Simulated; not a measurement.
Take GaN in the zinc blende structure (space group F-43m, No. 216) as the base.

```cif
data_GaN
_chemical_formula_sum 'Ga1 N1'
_space_group_name_H-M_alt 'P 1'
_space_group_IT_number 1
_cell_length_a 3.18050
_cell_length_b 3.18050
_cell_length_c 3.18050
_cell_angle_alpha 60.000
_cell_angle_beta 60.000
_cell_angle_gamma 60.000
loop_
_space_group_symop_operation_xyz
  'x, y, z'
loop_
_atom_site_label
_atom_site_type_symbol
_atom_site_fract_x
_atom_site_fract_y
_atom_site_fract_z
_atom_site_occupancy
Ga1 Ga 0.00000 0.00000 0.00000 1
N1 N 0.25000 0.25000 0.25000 1
```

Method: r2SCAN, scalar-relativistic without spin-orbit coupling.

One change was made to it. Results:

| quantity | base | after |
|---|---|---|
| width of the top valence band | 3.72 eV | 3.75 eV |
| volume per atom | 11.37 Å³ | 11.32 Å³ |
| band gap | 2.17 eV | 2.20 eV |

**Question.** What was done to the base?
(A) pressure 4.5 GPa
(B) pressure 0.9 GPa
(C) pressure −2 GPa

**Answer.** B, pressure 0.9 GPa. For comparison, the band gap in the other runs: pressure −2 GPa gives 2.10 eV; pressure 4.5 GPa gives 2.32 eV.

Load acts through the strain it causes; cell and atoms are relaxed under it. No phonon test of stability was made. GaN turns to the denser rock salt structure only at pressures far above those used here; that phase was not computed. This is not the structure that GaN has at room temperature and ambient pressure.
